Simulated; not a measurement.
The parent structure is IrO$_{2}$ in the rutile structure (space group P4_2/mnm, No. 136; a = 4.529 Å, c = 3.180 Å).

(Cell as relaxed with PBE.)

Levels (PAW): PBE (420 eV, spin-orbit coupling left out); r2SCAN (500 eV, no spin-orbit coupling).

Each level relaxes its own structure.

```
base                      PBE    r2SCAN
-------------------  --------  --------
volume per atom      10.87 Å³  10.61 Å³
lattice parameter a   4.529 Å   4.488 Å
band gap                 zero      zero
```

One thing is altered: full substitution Ir → Os; the structure is relaxed again.

| quantity | PBE | r2SCAN |
|---|---|---|
| band gap | zero | (withheld) |
| shortest interatomic distance | 1.965 Å | (withheld) |
| c/a ratio | 0.711 | (withheld) |

Question: Given the PBE results, estimate those of r2SCAN.

Answer: 
- band gap, r2SCAN: zero
- shortest interatomic distance, r2SCAN: 1.946 Å
- c/a ratio, r2SCAN: 0.715

PBE's shortest interatomic distance lies 0.019 Å above r2SCAN's (1.0 %); PBE's c/a ratio lies 0.004 below r2SCAN's; the two agree on the band gap. Neither level is exact; r2SCAN is the comparison here, not a measurement.

Whether these cells are dynamically stable was not tested. No Hubbard U is applied, and correlation can decide whether such a compound is a metal. All final runs are without spin polarisation.
